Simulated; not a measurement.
For BaTiO₃ (Amm2, No. 38, 5 atoms in the cell; start COD 9014492), PBEsol (plane waves, PAW) gives:

* **bulk modulus B0**: 122 GPa
* **cohesive energy**: 6.85 eV/atom
* **band gap**: 2.15 eV

What does r²SCAN (PAW) give for the same quantities?


- bulk modulus: 112 GPa (decreases by 8.2 %)
- cohesive energy: 6.46 eV/atom (drops by 0.39 eV/atom)
- band gap: 2.66 eV (grows by 0.51 eV)

Changes are worked out from the printed values.

Unless a cell is named, each level is at its own relaxed cell (PBEsol 12.69, r²SCAN 13.02 Å³/atom).

Levels without +SOC have no spin–orbit coupling; where heavier elements are present it shifts gaps, mostly down, and can invert bands. Density-functional gaps are differences of (generalised) Kohn–Sham levels.

Caveats: the bulk modulus is −V dP/dV from two relaxed cells at ±2 % in volume (PBEsol, r²SCAN); the relaxation could not lower the start's symmetry, so the cell can be a saddle point above a distorted one (PBEsol, r²SCAN). The program's density-functional and Hartree–Fock values are scalar-relativistic unless marked +SOC, with PAW data made under PBE.

The program is a first-principles code.
